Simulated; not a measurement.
## One structure in several materials: (110) film, 1 layers, bare

These are PBE (plane waves to 420 eV, PAW) values and carry that method's errors.

Model cells with vacuum, each cut from its own PBE crystal and run as a single point without relaxation; in-plane lattice that of the crystal, smallest surface cell (one atom). Spin was allowed only where a name says so.

No spin-orbit coupling.

| material | work function (eV) |
|---|---|
| Ni (fcc), spin-polarised, net moment 1.1 μB | ___ |
| Au (fcc) | 6.27 |
| Pt (fcc), spin-polarised, net moment 1.1 μB | 6.18 |
| Pd (fcc), spin-polarised, net moment 0.5 μB | 5.26 |
| Rh (fcc), spin-polarised, net moment 1.7 μB | 5.13 |
| Cu (fcc) | ___ |
| Ca (fcc) | 2.60 |
| Pb (fcc) | 4.03 |
| Ag (fcc) | 4.93 |

### Question
Fill in the missing entries.

### Answer

- Ni (fcc), spin-polarised, net moment 1.1 μB, work function (eV): 4.96
- Cu (fcc), work function (eV): 5.07
